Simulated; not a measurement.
Base system: a 16-atom supercell of NaI in the rock salt structure (space group Fm-3m, No. 225) at its relaxed geometry.

```
NaI
1.0
    0.00000     6.46015     6.46015
    6.46015     0.00000     6.46015
    6.46015     6.46015     0.00000
I Na
8 8
Direct
  0.00000   0.00000   0.00000
  0.00000   0.00000   0.50000
  0.00000   0.50000   0.00000
  0.00000   0.50000   0.50000
  0.50000   0.00000   0.00000
  0.50000   0.00000   0.50000
  0.50000   0.50000   0.00000
  0.50000   0.50000   0.50000
  0.25000   0.25000   0.25000
  0.25000   0.25000   0.75000
  0.25000   0.75000   0.25000
  0.25000   0.75000   0.75000
  0.75000   0.25000   0.25000
  0.75000   0.25000   0.75000
  0.75000   0.75000   0.25000
  0.75000   0.75000   0.75000
```

Computed with r2SCAN/PAW, scalar-relativistic without spin-orbit coupling.

One neutral defect a cell, atoms relaxed at fixed cell.

One change was made to it. Results:

```csv
quantity,base,after
pressure,0.0 GPa,-0.2 GPa
largest displacement of a host atom from its site in the perfect cell,–,0.02 Å
```

Question: What was done to the base?
(A) Sr on a Na site, symmetric start
(B) Na vacancy
(C) Na on a I site (antisite), symmetric start

Answer: B, Na vacancy. For comparison, the pressure in the other runs: Na on a I site (antisite), symmetric start gives 0.6 GPa; Sr on a Na site, symmetric start gives 1.0 GPa.

NaI itself is a closed-shell non-magnet; for the defect cells, other spin states, or a hole localised on a few iodides beside the Na vacancy, were not ruled out. The cell is small, so the values are those of an ordered compound at a high defect concentration; dilute-limit values will differ. A case with no gap was solved on a k-mesh chosen for an insulator, which is coarse for it. Defects with a symmetric start kept the site's symmetry and may sit on a saddle; the others started slightly shaken. Starting moments died away, wholly or in part, for Na on a I site (antisite); another magnetic solution may exist.
